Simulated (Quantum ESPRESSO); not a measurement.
## Cost against accuracy: K_POINTS for a (111) slab of Mg (cut from a parent of space group no. 194; 16 atoms in the cell)

Cell: a = 5.6257 Å, b = 11.0387 Å, c = 17.8872 Å, α = 90.00°, β = 90.00°, γ = 104.76°.

Level of theory: PBE, SSSP 1.1.2 efficiency (PBE) pseudopotentials (plane waves; Quantum ESPRESSO 7.5).

Base settings: ecutwfc = 35 Ry; ecutrho = 280 Ry; occupations = smearing; smearing = fermi-dirac; degauss = 0.0036749 Ry; potentials = {Mg: Mg.pbe-n-kjpaw_psl.0.3.0.UPF}; K_POINTS = automatic 4 2 1 0 0 0; conv_thr = 1e-09 Ry; mixing_beta = 0.5.

Misses are taken against the tightest run, automatic 12 6 1 0 0 0, which need not be fully converged itself. The energy is the free energy per atom.

The count of work is k-points × plane waves × bands × iterations; it is no time, and leaves out set-up, grids and terms that scale otherwise. Core times come from one kind of shared machine and are given to one figure; runs under 30 s give none.

The starting cell comes from a database of computed structures (which also holds hypothetical and non-ambient phases and stackings), without a prior relaxation at this level. The slab is cut from that crystal, and its faces are unrelaxed. Its lattice was rescaled in the plane by a random factor within 2.5 % of one. The two faces of this cut differ, and no dipole correction was used.

The runs (K_POINTS): automatic 1 1 1 0 0 0 | automatic 2 1 1 0 0 0 | automatic 3 2 1 0 0 0 | automatic 4 2 1 0 0 0 | automatic 6 3 1 0 0 0 | automatic 7 4 1 0 0 0 | automatic 8 4 1 0 0 0 | automatic 10 5 1 0 0 0 | automatic 12 6 1 0 0 0.

### Question
Which is the coarsest setting among those run that, with all tighter ones, holds the energy within 1 meV/atom of the reference, and what does it save?

### Answer
automatic 10 5 1 0 0 0, off by 0.08 meV/atom; its saving against the reference is no more than about a factor of 2 in the count of work. The coarser automatic 7 4 1 0 0 0 also lies inside, but a setting between leaves the range again, so that is luck.

### Question
For at most 0.1 times the reference's count of work, which run misses the energy least?

### Answer
automatic 2 1 1 0 0 0, with a miss of 6.9 meV/atom at a count of 0.057.

### Question
What does the step from automatic 6 3 1 0 0 0 to automatic 10 5 1 0 0 0 buy?

### Answer
It takes the miss in the energy from 2.2 to 0.08 meV/atom, for 2.2 times the count of work and roughly 3 times the time.

| K_POINTS | energy less reference (meV/atom) | largest difference in the force on any atom (eV/Å) | count of work / reference | core time / reference (rough) |
|---|---|---|---|---|
| automatic 1 1 1 0 0 0 | 322.72 | 0.698 | 0.022 | 0.06 |
| automatic 2 1 1 0 0 0 | -6.87 | 0.376 | 0.057 | 0.08 |
| automatic 3 2 1 0 0 0 | -2.83 | 0.118 | 0.12 | 0.1 |
| automatic 4 2 1 0 0 0 | -17.21 | 0.083 | 0.14 | 0.1 |
| automatic 6 3 1 0 0 0 | -2.20 | 0.043 | 0.32 | 0.2 |
| automatic 7 4 1 0 0 0 | 0.55 | 0.021 | 0.48 | 0.4 |
| automatic 8 4 1 0 0 0 | 2.12 | 0.029 | 0.46 | 0.4 |
| automatic 10 5 1 0 0 0 | 0.08 | 0.016 | 0.70 | 0.6 |
| automatic 12 6 1 0 0 0 | 0.00 | 0.000 | 1.0 | 1 |

Left out of this page: 1 run of the series stopped by limits of time or memory.
